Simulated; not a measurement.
Start from BaS3 (space group P-42_1m, No. 113; a = 6.957 Å, c = 4.214 Å).

(Cell as relaxed with PBE.)

Levels (PAW): PBE (420 eV, scalar-relativistic without spin-orbit coupling); r2SCAN (500 eV, spin-orbit coupling left out).

Each level relaxes its own structure.

| quantity | PBE | r2SCAN |
|---|---|---|
| volume per atom | 25.50 Å³ | [?] |
| lattice parameter a | 6.957 Å | [?] |
| lattice parameter c | 4.214 Å | [?] |
| band gap | 1.41 eV | [?] |
| gap character | indirect, Γ → k = (0, 0, 0.125) in the run's primitive reciprocal basis | [?] |
| electron mass | 1.2 mₑ along k, 0.49 mₑ across | [?] |

Q: Given the PBE results, estimate those of r2SCAN.

A: 
- volume per atom, r2SCAN: 25.19 Å³
- lattice parameter a, r2SCAN: 6.924 Å
- lattice parameter c, r2SCAN: 4.204 Å
- band gap, r2SCAN: 1.77 eV
- gap character, r2SCAN: indirect, Γ → Γ–Z (17 % along)
- electron mass, r2SCAN: 2.4 mₑ along k, 0.53 mₑ across

PBE's volume per atom lies 0.31 Å³ above r2SCAN's (1.2 %); PBE's lattice parameter a lies 0.033 Å above r2SCAN's (0.5 %); PBE's lattice parameter c lies 0.010 Å above r2SCAN's (0.2 %); PBE's band gap lies 0.36 eV below r2SCAN's; they disagree on the gap character. Neither level is exact; r2SCAN is the comparison here, not a measurement.

Effective masses come from finite differences of ±0.01 Å⁻¹. Along k means along the line from Γ to the band edge. Stability against distortions was not tested.
